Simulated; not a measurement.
The parent structure is VPbO$_{3}$ (space group P4mm, No. 99; a = 3.798 Å, c = 5.027 Å; ferromagnetic). Axes: x, y, z lie along a, b, c of the conventional cell.

Level of theory: PBE, without spin-orbit coupling, earlier PAW set.

Now apply this change: the cell is scaled by 0.9887 in all directions, atoms relaxed at fixed cell.

**Question.** Predict the stress tensor and what it implies for the stiffness.

**Answer.** Stress of the strained cell less that of the base (GPa, compression positive):
```
    2.8     0.0     0.0
    0.0     2.8     0.0
    0.0     0.0     1.2
```

Then B = −ΔP/(ΔV/V₀) with ΔV/V₀ = -0.0335 gives secant stiffness values (nonlinear terms included at this strain): B (at held cell shape, above the free-shape value) ≈ 68 GPa.

Other magnetic orders, which the real material may have, were not ruled out. No phonon test of stability was made. No Hubbard U is applied, and correlation can decide whether such a compound is a metal.
